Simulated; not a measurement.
Base system: ZnSe in the zinc blende structure (space group F-43m, No. 216; a = 5.733 Å). Axes: x, y, z lie along the cube axes.

Method: PBE (plane waves to 420 eV, PAW, no spin-orbit coupling), earlier PAW set.

Modification: uniaxial strain ε_yy = +3.50 %, all other strain components held at zero; the atoms relax in the strained cell.

**Question.** Predict the stress tensor and what it implies for the stiffness.

**Answer.** Stress of the strained cell less that of the base (GPa, compression positive):
```
  -1.39    0.00    0.00
   0.00   -2.67    0.00
   0.00    0.00   -1.39
```

Then −Δσ_ii/ε with ε = 0.0350 gives secant stiffness values (nonlinear terms included at this strain): C22 ≈ 76 GPa, C12 ≈ 40 GPa and C23 ≈ 40 GPa.

As a check, the harmonic strain energy −½ V₀ Δσ:ε is 6.9 meV/atom; the computed energy rise is 7.0 meV/atom.

No phonon test of stability was made.

The program is a code for electronic structure.
